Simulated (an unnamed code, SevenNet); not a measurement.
## How the lattice parameter c of CdO (model structure, started from the h-BN type, P6₃/mmc, No. 194, 4 atoms in the cell) moves with the method

No measured value is used here.

```tsv
level (code)	value (Å)
SevenNet-0	4.801
LDA (unnamed code)	4.673
PBE (unnamed code)	4.827
PBE-D3(BJ) (unnamed code)	…
```

Task: Complete the blanks.

Result: 
- PBE-D3(BJ) (unnamed code), value (Å): 4.791

At all four levels the cell shrank by over 20 % in volume from its start (c = 8.876 Å): the layers closed up until each atom also bonds to the layers above and below, so the relaxed structure is five-coordinate and no longer layered like h-BN. The unnamed code's density-functional and Hartree–Fock values are scalar-relativistic unless marked +SOC, with PAW data made under PBE.

Machine-learned potentials (SevenNet-0) are trained on DFT data: a solid inside that data is no test of them.

A model structure was made by putting elements into a prototype or built by hand; it is no filed structure, need not be a known phase, and can be a saddle point held by its symmetry.
